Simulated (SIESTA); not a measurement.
```
CELL_PARAMETERS angstrom
      5.66955     0.00000     0.00000
     -2.83477     4.90997     0.00000
      0.00000     0.00000     4.56803
ATOMIC_POSITIONS crystal
  Ti 0.33318 0.66719 0.75848
  Ti 0.67056 0.33057 0.26866
  Pt 0.17134 0.33979 0.24358
  Pt 0.83833 0.66775 0.75129
  Pt 0.82840 0.17388 0.75211
  Pt 0.17300 0.83203 0.23383
  Pt 0.66751 0.83498 0.25002
  Pt 0.31768 0.15381 0.74204
```

Method of the run: LDA PW92, numerical atomic orbitals DZP, PseudoDojo LDA standard norm-conserving potentials (rewritten from UPF to PSML) in SIESTA.

The set-up and first iterations of a SIESTA log for TiPt3 (P1, 8 atoms in the cell):

```
reinit: Reading from file input.fdf

reinit: System Name: TiPt3
reinit: System Label: siesta

coor:   Atomic-coordinates input format  =     Fractional

siesta: Atomic coordinates (Bohr) and species
siesta:     -0.00442   6.19050   6.54741  1        1
siesta:      5.41341   3.06721   2.31916  1        2
siesta:      0.01549   3.15270   2.10266  2        3
siesta:      5.40467   6.19577   6.48541  2        4
siesta:      7.94394   1.61334   6.49242  2        5
siesta:     -2.60363   7.71998   2.01850  2        6
siesta:      2.67869   7.74740   2.15825  2        7
siesta:      2.57964   1.42713   6.40552  2        8

siesta: System type = bulk

initatomlists: Number of atoms, orbitals, and projectors:      8   152   228

siesta: ******************** Simulation parameters ****************************
redata: Spin configuration                          = none
redata: Time-Reversal Symmetry                      = T
   [... lines left out ...]
diag: Parallel block-size                           = 64
diag: Parallel distribution                         =     1 x     1
diag: Used triangular part                          = Lower
diag: Absolute tolerance                            =  0.100E-15
diag: Orthogonalization factor                      =  0.100E-05
diag: Memory factor                                 =  1.0000

superc: Internal auxiliary supercell:     5 x     5 x     5  =     125
superc: Number of atoms, orbitals, and projectors:   1000  19000  28500

                        Single-point calculation

superc: Internal auxiliary supercell:     5 x     5 x     5  =     125
superc: Number of atoms, orbitals, and projectors:   1000  19000  28500

outcell: Unit cell vectors (Ang):
        5.669547    0.000000    0.000000
       -2.834774    4.909972    0.000000
        0.000000    0.000000    4.568032

outcell: Cell vector modules (Ang)   :    5.669547    5.669547    4.568032
outcell: Cell angles (23,13,12) (deg):     90.0000     90.0000    120.0000
outcell: Cell volume (Ang**3)        :    127.1618
new_DM -- step:     1
Initializing Density Matrix...

Attempting to read DM from file... Failed...
DM filled with atomic data:

InitMesh: MESH = 54 x 54 x 48 = 139968
InitMesh: Mesh cutoff (required, used) =   300.000   305.159 Ry

stepf: Methfessel-Paxton step function
       Using Hermite-Gauss polynomials of order  0
        iscf     Eharris(eV)        E_KS(eV)     FreeEng(eV)     dDmax    Ef(eV) dHmax(eV)
   scf:    1   -24242.316564   -24472.111151   -24472.155710  1.231941 -2.182834 24.230569
   scf:    2   -24338.922320   -24521.984418   -24521.994697  1.475517 -3.605355 27.967331
   scf:    3   -24577.812201   -24554.210043   -24554.228119  0.331517 -3.489794 15.815305
   scf:    4   -23364.665645   -24202.347748   -24202.390905  0.960782 -4.439730 67.985086
   scf:    5   -24526.631093   -24565.911546   -24565.926733  0.880140 -3.909052  6.515391
```

Problem. Will this run converge within 150 iterations to a density-matrix tolerance (SCF.DM.Tolerance) of 1.0E-05, and how will it end?

Solution. The run ended unconverged after 150 iterations. The total energy had settled, but the change in the density matrix (dDmax) kept hovering near 0.00004, above the tolerance of 1.0E-05, so SIESTA stopped without a final result. The log goes on:

```
   [... 141 lines left out ...]
   scf:  147   -24568.501718   -24568.501718   -24568.516361  0.000044 -4.035067  0.001371
   scf:  148   -24568.501718   -24568.501718   -24568.516361  0.000046 -4.035068  0.001546
   scf:  149   -24568.501716   -24568.501717   -24568.516361  0.000047 -4.035063  0.001494
   scf:  150   -24568.501719   -24568.501718   -24568.516361  0.000042 -4.035070  0.001306
SCF_NOT_CONV: SCF did not converge in maximum number of steps (required).
SCF_NOT_CONV: SCF did not converge in maximum number of steps (required).
Geom step, scf iteration, dDmax, dHmax:    0   150      0.000042     0.000096
Geom step, scf iteration, dDmax, dHmax:    0   150      0.000042     0.000096

ABNORMAL_TERMINATION
ABNORMAL_TERMINATION
Stopping Program from Node:    0
Stopping Program from Node:    0
```

The starting cell comes from a database of computed structures (which also holds hypothetical and non-ambient phases and stackings), without a prior relaxation at this level. Its lattice was rescaled by a random factor within 2.5 % of one. For this run, on top of that: atoms moved at random. Values carry the incompleteness of an atom-centred basis.

The run was DFT, LDA PW92, numerical atomic orbitals DZP, PseudoDojo LDA standard norm-conserving potentials (rewritten from UPF to PSML). Main settings of its input:

* **XC.functional**: LDA
* **XC.authors**: PW92
* **potentials**: PseudoDojo LDA standard
* **PAO.BasisSize**: DZP
* **PAO.EnergyShift**: 0.005 Ry
* **MeshCutoff**: 300 Ry
* **kgrid.MonkhorstPack**: 5 5 5
* **OccupationFunction**: MP
* **OccupationMPOrder**: 0
* **ElectronicTemperature**: 1160.45 K
* **MaxSCFIterations**: 150
* **SCF.Mixer.Method**: Broyden
